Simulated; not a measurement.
Worked example: self-consistent single point of AgI (P6_3mc, 4 atoms in the cell) in the unnamed code.

Method: PBE0, PAW files made with PBE (plane waves; the unnamed code).

```xyz
4
Lattice="4.5971 0.0000 0.0000 -2.2985 3.9812 0.0000 0.0000 0.0000 7.4530" Properties=species:S:1:pos:R:3 pbc="T T T"
Ag     0.0000     2.6541     0.0073
Ag     2.2985     1.3271     3.7338
I      0.0000     2.6541     2.8241
I      2.2985     1.3271     6.5506
```

Reference input (self-consistent single point, DFT, PBE, plane waves, PAW files): basis.ecutwfc = 420 eV; kpoints.mp_grid.grid = 4 4 3; hamiltonian.xc = pbe; hamiltonian.pseudopotentials = {kind: paw} (the program's default PAW files); scf.occupations.method = fixed. This run's input differs from it in these lines:

Unnamed-code input:
```diff
@@ -16,3 +16,3 @@
 hamiltonian:
-  xc: pbe
+  xc: pbe0
   pseudopotentials: { paw: { folder: ./paw }, kind: paw }
```

Output (repeated stretches shortened):

```
   [... inner SCF lines left out ...]
SCF 1 stopped early in 5 iterations: F = -30208.270624 eV  dr2 = 1.22e-4
Functional: x = 0.75 pbe(κ = 0.804, μ = 0.2195149727645171) + 0.25 exact, c = pbe(β = 0.06672455060314922)
Exchange kernel: α = 0.2500, full range, Wigner–Seitz truncation, v(0) = 11959.6711 eV·Å³, q-mesh 4×4×3, nearest image of the exchange supercell L = 18.39 Å, …
SCF 2 stopped early in 6 iterations: F = -30221.612948 eV  dr2 = 3.54e-6
hybrid outer 1: dexx = +2.736e-2 eV, tail = 1.20e-4 eV
   [... lines left out ...]
hybrid outer 2: dexx = +2.623e-6 eV, tail = 1.17e-7 eV, Δε = 2.40e-3 eV (about 9.01e-5 eV left of the loop's levels), ΔF = 1.50e-3 eV/Å (tail 7.98e-4)
Exchange kernel: α = 0.2500, full range, Wigner–Seitz truncation, v(0) = 11959.6711 eV·Å³, q-mesh 4×4×3, nearest image of the exchange supercell L = 18.39 Å, …
SCF 4 converged in 2 iterations: F = -30221.613570 eV  dr2 = 4.93e-10
hybrid outer 3: dexx = +2.339e-9 eV, tail = 1.13e-9 eV, Δε = 2.07e-4 eV (about 2.75e-5 eV left of the loop's levels), ΔF = 3.03e-5 eV/Å (tail 2.62e-5)
hybrid SCF converged: 3 outer / 14 inner (+5 warm-up), last move |dexx| = 2.34e-9 eV, tail = 1.13e-9 eV
Stability not checked (fock_operator)
Free energy (F): -30221.613570 eV
Frozen-core exchange: fock
Internal energy: -30221.613570 eV  (E = F + TS)
E sigma→0 (E₀):  -30221.613570 eV
Fermi energy:    5.797390 eV
--- Forces (eV/Å), atoms counted from 1 ---
  atom   1  Ag     0.00000000    -0.00000000     0.02147849
  atom   2  Ag    -0.00000000     0.00000000     0.02147849
  atom   3  I      0.00000000    -0.00000000    -0.02147806
  atom   4  I     -0.00000000     0.00000000    -0.02147806
--- Stress (GPa, compression-positive) ---
        1.893296       0.000000       0.000000
        0.000000       1.893296      -0.000000
       -0.000000      -0.000000       1.843208
  P = ⅓ Tr σ = 1.8766 GPa (18.766 kbar)
  The stress holds the Pulay correction. Without it, at fixed plane waves, as pw.x and ABINIT print it: P = 1.7992 GPa
```

The run converged, with 19 iterations in all over 4 SCF loops. Against the reference run the pressure goes from 2.11 to 1.88 GPa, the largest force hardly changes (0.024 to 0.021 eV/Å) and the gap on the mesh goes from 1.369 to 3.202 eV.

The starting cell comes from a database of computed structures (which also holds hypothetical and non-ambient phases and stackings), without a prior relaxation at this level. Its lattice was rescaled by a random factor within 2.5 % of one. Spin-orbit coupling is off. The unnamed code's pressure includes its estimate of the finite-basis (Pulay) stress.

Cost on one core of a shared machine: roughly 50 s.
